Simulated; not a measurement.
## Pressure series in NiSi

The parent structure is NiSi (space group Pnma, No. 62; a = 5.1230 Å, b = 3.3418 Å, c = 5.5681 Å; non-magnetic).

Cell and atoms are relaxed at each pressure.

Level of theory: DFT with r2SCAN, PAW potentials and a 500 eV plane-wave cutoff, spin-orbit coupling left out, earlier PAW set.

Notes on the quantities. enthalpy: H = E + PV relative to the base's energy.

```tsv
case	shortest interatomic distance	density	enthalpy
base	2.265 Å	6.05 g/cm³	–
pressure −2 GPa	2.271 Å	5.98 g/cm³	-0.15 eV/atom
pressure −1 GPa	2.268 Å	6.01 g/cm³	-0.07 eV/atom
pressure 0.3 GPa	2.264 Å	6.06 g/cm³	+0.02 eV/atom
pressure 0.7 GPa	2.263 Å	6.07 g/cm³	+0.05 eV/atom
pressure 1.5 GPa	2.261 Å	6.10 g/cm³	+0.11 eV/atom
pressure 3 GPa	2.257 Å	6.15 g/cm³	+0.22 eV/atom
pressure 5 GPa	2.251 Å	6.21 g/cm³	+0.37 eV/atom
pressure 7.5 GPa	?	?	+0.55 eV/atom
pressure 10 GPa	2.239 Å	6.36 g/cm³	+0.72 eV/atom
```

**Question.** Some entries are withheld; estimate them.

**Answer.** 
- pressure 7.5 GPa, shortest interatomic distance: 2.245 Å
- pressure 7.5 GPa, density: 6.29 g/cm³

Load acts through the strain it causes; cell and atoms are relaxed under it. Whether these cells are dynamically stable was not tested. No other phases were tried under pressure. Seeded moments were not kept for the base. All final runs are without spin polarisation.
